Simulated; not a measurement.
Worked calculations on one periodic cell of amorphous Zr₂₀O₄₁Ag₂: Zr20O41Ag2, 63 atoms, volume 819.4 Å³, made by a melt-quench on the CHGNet potential and relaxed with DFT. O atoms were pushed apart under 1.9 Å during the dynamics, to hinder bonds among them. It is a model cell: composition and starting density were chosen by hand, and all elements were melted together. Cycles of charging were run to anneal it. All values below come from PBE, scalar-relativistic without spin-orbit coupling (plane waves to 420 eV, PAW). Sampling: a 2×2×2 Γ-centred mesh; Fermi-Dirac width 0.02 eV; no spin polarisation. Its volume was held where the quench left it, its shape was free, and it stands at a mean pressure of -1.3 GPa with stress components up to 1.4 GPa; the relaxation ran on the zone centre alone. Its density went from a set 5.46 to 5.46 g/cm³. The cell is small and was quenched far faster than a real film, so it is one sample of the glass.

Four energies for an added electron at PBE on the zone centre alone (charged cells in a uniform background, spin-polarised): neutral at the neutral geometry -122216.945 eV; charged at the neutral geometry -122204.450 eV; charged and relaxed -122204.780 eV; neutral at the charged geometry -122216.095 eV.

Find the two relaxation energies and their sum, the reorganisation energy.

On charging: -122204.450 − (-122204.780) = 0.330 eV. On discharging: -122216.095 − (-122216.945) = 0.850 eV. The sum is 1.180 eV. The carrier's level spreads over 7 of the 63 atoms' worth, so it counts as partly localised, most on one Ag atom with neighbours O 2.11 Å, O 2.15 Å (neutral geometry). The values are uncorrected: the image energy of a point charge in this cell, 2.84 × 14.40 / (2 × 9.4) = 2.2 eV before screening, is screened by electrons alone at the fixed geometry and by ions too after relaxing, and the carrier can be spread before it relaxes, so each term can be off by up to that value times 1/ε∞, some tenths of an eV. PBE's self-interaction favours spread-out carriers, so a hybrid can localise more.

Four energies for a hole at PBE on the zone centre alone (charged cells in a uniform background, spin-polarised): neutral at the neutral geometry -122216.945 eV; charged at the neutral geometry -122226.178 eV; charged and relaxed -122226.387 eV; neutral at the charged geometry -122216.308 eV.

Find the two relaxation energies and their sum, the reorganisation energy.

On charging: -122226.178 − (-122226.387) = 0.209 eV. On discharging: -122216.308 − (-122216.945) = 0.637 eV. The sum is 0.846 eV. The carrier's level spreads over 5 of the 63 atoms' worth, so it counts as localised, most on one Ag atom with neighbours O 2.30 Å, O 2.36 Å (neutral geometry). The values are uncorrected: the image energy of a point charge in this cell, 2.84 × 14.40 / (2 × 9.4) = 2.2 eV before screening, is screened by electrons alone at the fixed geometry and by ions too after relaxing, and the carrier can be spread before it relaxes, so each term can be off by up to that value times 1/ε∞, some tenths of an eV. PBE's self-interaction favours spread-out carriers, so a hybrid can localise more.
